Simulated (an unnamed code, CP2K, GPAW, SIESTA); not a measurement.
**Code comparison for SnO₂ (P4_2/mnm, 6 atoms in the cell)**

Band-structure calculation.

```
CELL_PARAMETERS angstrom
      4.74000     0.00000     0.00000
      0.00000     4.74000     0.00000
      0.00000     0.00000     3.19000
ATOMIC_POSITIONS crystal
  Sn 0.00000 0.00000 0.00000
  Sn 0.50000 0.50000 0.50000
  O  0.30700 0.30700 0.00000
  O  0.80700 0.19300 0.50000
  O  0.19300 0.80700 0.50000
  O  0.69300 0.69300 0.00000
```

Shared settings, as the unnamed code writes them: kpoints.mp_grid.grid = 4 4 5; scf.occupations.method = fermi_dirac; scf.occupations.width = 0.01 eV. Potentials and cutoffs stand in the table.

```
code                                                                                                                      model  gap along the path (eV)  smallest direct gap (eV)       cutoff
------  -----------------------------------------------------------------------------------------------------------------------  -----------------------  ------------------------  -----------
SIESTA  GGA PBE, numerical atomic orbitals TZP, PseudoDojo PBE standard norm-conserving potentials (rewritten from UPF to PSML)                     0.98                      0.98  grid 350 Ry
CP2K                                                    PBE, GPW, DZVP-MOLOPT-SR-GTH basis, GTH-PBE potentials (GTH_POTENTIALS)                     1.06                      1.06  grid 450 Ry
unnamed                                                                                                  PBE, default PAW files                     1.25                      1.25      default
GPAW                                                                               PBE, GPAW PAW datasets PBE (gpaw-data 1.0.1)                     1.29                      1.29       900 eV
```

The spread over the programs that give each value: gap along the path within 0.31 eV; smallest direct gap within 0.31 eV.

SIESTA and CP2K use small atom-centred bases, whose incompleteness enters pressures, forces and empty levels differently from a plane-wave cutoff. The potentials differ too: CP2K's Sn keeps the 4d electrons in the core (32 valence electrons in the cell), while the other three programs treat them as valence (52), so the gaps don't show the effect of the basis alone.

In the gap along the path, CP2K and SIESTA stand apart from the plane-wave programs.

The starting cell has typed, rounded lattice constants, without a prior relaxation at this level.

Keys are those of the unnamed code.
